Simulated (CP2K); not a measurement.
# A self-consistent single point of HfC (Fm-3m, 2 atoms in the cell) with CP2K

Computed with PBEsol, GPW, DZVP-MOLOPT-SR-GTH basis, GTH-PBE potentials (GTH_POTENTIALS) (CP2K).

Input:

```
&GLOBAL
  PROJECT hfc
  RUN_TYPE ENERGY_FORCE
  PRINT_LEVEL LOW
&END GLOBAL
&FORCE_EVAL
  METHOD Quickstep
  STRESS_TENSOR ANALYTICAL
  &DFT
    BASIS_SET_FILE_NAME BASIS_MOLOPT
    POTENTIAL_FILE_NAME GTH_POTENTIALS
    &QS
      METHOD GPW
      EPS_DEFAULT 1E-10
    &END QS
    &MGRID
      CUTOFF 500
      REL_CUTOFF 40
      NGRIDS 5
    &END MGRID
    &SCF
      SCF_GUESS ATOMIC
      EPS_SCF 1E-7
      MAX_SCF 100
      ADDED_MOS 4
      &DIAGONALIZATION
        ALGORITHM STANDARD
      &END DIAGONALIZATION
      &MIXING
        METHOD BROYDEN_MIXING
        ALPHA 0.2
        NBUFFER 10
      &END MIXING
      &SMEAR ON
        METHOD FERMI_DIRAC
        ELECTRONIC_TEMPERATURE [K] 580.23
      &END SMEAR
    &END SCF
    &KPOINTS
      SCHEME MONKHORST-PACK 7 7 7
    &END KPOINTS
    &XC
      &XC_FUNCTIONAL
        &PBE
          PARAMETRIZATION PBESOL
        &END PBE
      &END XC_FUNCTIONAL
    &END XC
    &PRINT
      &MO
        EIGENVALUES T
        OCCUPATION_NUMBERS T
        NDIGITS 8
        FILENAME mo
        &EACH
          QS_SCF 0
        &END EACH
        ADD_LAST NUMERIC
      &END MO
      &MULLIKEN OFF
      &END MULLIKEN
    &END PRINT
  &END DFT
  &SUBSYS
    &CELL
      ABC 3.22187800 3.22187783 3.22187849
      ALPHA_BETA_GAMMA 60.00000566 60.00000508 59.99999826
      PERIODIC XYZ
    &END CELL
    &COORD
      Hf       0.00000000     0.00000000     0.00000000
      C        3.22187800     1.86015200     1.31532650
    &END COORD
    &KIND Hf
      BASIS_SET DZVP-MOLOPT-SR-GTH-q12
      POTENTIAL GTH-PBE-q12
    &END KIND
    &KIND C
      BASIS_SET DZVP-MOLOPT-SR-GTH-q4
      POTENTIAL GTH-PBE-q4
    &END KIND
  &END SUBSYS
  &PRINT
    &FORCES ON
    &END FORCES
    &STRESS_TENSOR ON
    &END STRESS_TENSOR
  &END PRINT
&END FORCE_EVAL
```

Log, with long lists cut:

```
 GLOBAL| Method name                                                        CP2K
 GLOBAL| Project name                                                        hfc
 GLOBAL| Run type                                                   ENERGY_FORCE

 TOTAL NUMBERS AND MAXIMUM NUMBERS

  Total number of            - Atomic kinds:                                   2
                             - Atoms:                                          2
                             - Shell sets:                                     2
                             - Shells:                                        13
                             - Primitive Cartesian functions:                 11
                             - Cartesian basis functions:                     45
                             - Spherical basis functions:                     39

  Maximum angular momentum of- Orbital basis functions:                        3
                             - Local part of the GTH pseudopotential:          2
                             - Non-local part of the GTH pseudopotential:      4

 SCF PARAMETERS         Density guess:                                    ATOMIC
                        max_scf:                                             100
                        max_diis:                                              4
                        eps_scf:                                        1.00E-07
                        eps_diis:                                       1.00E-01
                        eps_eigval:                                     1.00E-05
                        level_shift [a.u.]:                             0.000000
                        added MOs                                         4    0
                        Mixing method:                            BROYDEN_MIXING
                                                charge density mixing in g-space
                        Smear method:                                FERMI_DIRAC
                        Electronic temperature [K]:                        580.2
                        Electronic temperature [a.u.]:                  1.84E-03
                        Accuracy threshold:                             1.00E-10
                        No outer SCF

 Extrapolation method: initial_guess

 Number of electrons:                                                         16
 Number of occupied orbitals:                                                  8
 Number of molecular orbitals:                                                12

 Number of orbital functions:                                                 39
 Number of independent orbital functions:                                     39

 SCF WAVEFUNCTION OPTIMIZATION

  Step     Update method      Time    Convergence         Total energy    Change
     1 NoMix/Diag. 0.20E+00      -     1.69571536       -55.2550197485 -5.53E+01
     2 Broy./Diag. 0.20E+00      -     0.13397974       -55.0191882135  2.36E-01
     3 Broy./Diag. 0.20E+00      -     0.09445178       -55.0882539251 -6.91E-02
     4 Broy./Diag. 0.20E+00      -     0.02490204       -54.9969323076  9.13E-02
     5 Broy./Diag. 0.20E+00      -     0.00822366       -54.9210265891  7.59E-02
     6 Broy./Diag. 0.20E+00      -     0.00142381       -54.9128679978  8.16E-03
     7 Broy./Diag. 0.20E+00      -     0.00136463       -54.9246430387 -1.18E-02
     8 Broy./Diag. 0.20E+00      -     0.00000400       -54.9274254210 -2.78E-03
     9 Broy./Diag. 0.20E+00      -     0.00000895       -54.9274748678 -4.94E-05
    10 Broy./Diag. 0.20E+00      -     0.00000010       -54.9274900735 -1.52E-05
    11 Broy./Diag. 0.20E+00      -     0.00000015       -54.9274897370  3.36E-07
    12 Broy./Diag. 0.20E+00      -     6.5313E-10       -54.9274901623 -4.25E-07

  *** SCF run converged in    12 steps ***

  Electronic density on regular grids:        -15.9999999999        0.0000000001
  Core density on regular grids:               15.9999999981       -0.0000000019
  Total charge density on r-space grids:       -0.0000000018
  Total charge density g-space grids:          -0.0000000018

  Overlap energy of the core charge distribution:               0.00000000316123
  Self energy of the core charge distribution:                -85.87366866861959
  Core Hamiltonian energy:                                     19.70155575397058
  Hartree energy:                                              19.08233782462492
  Exchange-correlation energy:                                 -7.83756339152086
  Electronic entropic energy:                                  -0.00015168396554
  Fermi energy:                                                 0.43840308617001

  Total energy:                                               -54.92749016234985
  Total energy (extrapolated to T->0):                        -54.92741432036708

 ENERGY| Total FORCE_EVAL ( QS ) energy [hartree]            -54.927490187523240

 FORCES| Atomic forces [hartree/bohr]
 FORCES|   Atom     x               y               z               |f|
 FORCES|      1  2.28770369E-10  1.34661609E-10  3.18529013E-10   4.14644864E-10
 FORCES|      2 -2.28806147E-10 -1.34793514E-10 -3.18674050E-10   4.14818870E-10
 FORCES| Sum    -3.57779908E-14 -1.31904245E-13 -1.45037572E-13
 FORCES| Total atomic force                                       1.99285453E-13

 STRESS| Analytical stress tensor [bar]
 STRESS|                        x                   y                   z
 STRESS|      x        5.92699728972E+04   4.53270710056E+00   3.20683333812E+00
 STRESS|      y        4.53270710056E+00   5.92651276662E+04   1.94567736878E+00
 STRESS|      z        3.20683333812E+00   1.94567736878E+00   5.92627428768E+04
 STRESS| 1/3 Trace                                             5.92659478134E+04
```

The run converged in 12 iterations.

The starting cell comes from a database of computed structures (which also holds hypothetical and non-ambient phases and stackings), without a prior relaxation at this level. Its lattice was rescaled by a random factor within 2.5 % of one. Values carry the incompleteness of an atom-centred basis. The potentials were made for another functional than the one used. With a pressure of about 6 GPa the cell is away from its equilibrium volume at this level.

Cost on one core of a shared machine: roughly 60 s.
